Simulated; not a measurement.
## BaS, pressure series

Start from BaS in the rock salt structure (space group Fm-3m, No. 225; a = 6.4288 Å).

Cell and atoms are relaxed at each pressure.

Method: PBE, PAW, cutoff 420 eV, scalar-relativistic without spin-orbit coupling.

Notes on the quantities. hole mass: degenerate bands, along [100].

```
variant           smallest direct gap                 hole mass  volume per atom
----------------  -------------------  ------------------------  ---------------
base                          2.35 eV  0.23, 2.7, 2.7 mₑ (at Γ)         33.21 Å³
pressure −2 GPa               2.44 eV  0.24, 2.7, 2.7 mₑ (at Γ)         35.05 Å³
pressure −1 GPa               2.40 eV  0.24, 2.7, 2.7 mₑ (at Γ)         34.07 Å³
pressure 0.3 GPa              2.34 eV  0.23, 2.7, 2.7 mₑ (at Γ)         32.97 Å³
pressure 0.7 GPa              2.32 eV  0.23, 2.7, 2.7 mₑ (at Γ)         32.68 Å³
pressure 1.5 GPa              2.28 eV  0.22, 2.7, 2.7 mₑ (at Γ)         32.12 Å³
pressure 3 GPa                    ___  0.22, 2.7, 2.7 mₑ (at Γ)              ___
pressure 5 GPa                2.12 eV  0.21, 2.8, 2.8 mₑ (at Γ)         30.15 Å³
pressure 7.5 GPa              2.01 eV  0.20, 2.8, 2.8 mₑ (at Γ)         29.06 Å³
pressure 10 GPa                     –      0.27, 0.96 mₑ (at X)         28.14 Å³
```

### Question
Complete the table.

### Answer

- pressure 3 GPa, smallest direct gap: 2.21 eV
- pressure 3 GPa, volume per atom: 31.19 Å³

Load acts through the strain it causes; cell and atoms are relaxed under it. Masses are band curvatures over ±0.01 Å⁻¹ around the edge. Stability against distortions was not tested. Competing high-pressure phases were not computed.
